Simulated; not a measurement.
BP (R3m), the program with PBE with spin-orbit coupling, rigid bands: Condition of this run: uniaxial stress along [111] of -4 GPa (compression positive) (the target of the relaxation). band gap 1.18 eV, N_c = 4.40e19 cm⁻³ and N_v = 1.50e19 cm⁻³ at 300 K, conductivity masses of 0.336 mₑ (electrons) and 0.401 mₑ (holes). Take k_BT = 0.02585 eV.

Question: A film of it is 3 nm thick. Estimate the confinement energies in an infinite well.

Answer: ħ²π²/(2m t²) = 0.376 eV·nm²/(m/mₑ × t²) gives 124 meV for electrons and 104 meV for holes, so the gap would widen to about 1.41 eV. Finite barriers and nonparabolic bands lower this, and with several valleys or bands the heaviest mass along the normal sets the lowest level, not this average.

Question: Find the intrinsic carrier density and the intrinsic Fermi level.

Answer: n_i = √(N_c N_v) exp(−E_g/2k_BT) = 2.57e19 × exp(−22.82) = 3.1e9 cm⁻³. The level lies (k_BT/2) ln(N_v/N_c) = -14 meV from mid-gap (positive towards the conduction band). Each 0.1 eV added to the gap lowers n_i by a factor of 6.9.

Question: What built-in voltage has an abrupt junction with N_A = 1e17 and N_D = 1e17 cm⁻³, all dopants ionised?

Answer: V_bi = E_g/e − (k_BT/e) ln(N_c N_v/(N_A N_D)) = 1.18 − 0.02585 × 11.10 = 0.89 V. It follows the computed gap one for one.

Rigid, parabolic bands with the computed gap; masses take one relaxation time for all states. Geometry: cell and atoms relaxed with PBEsol.
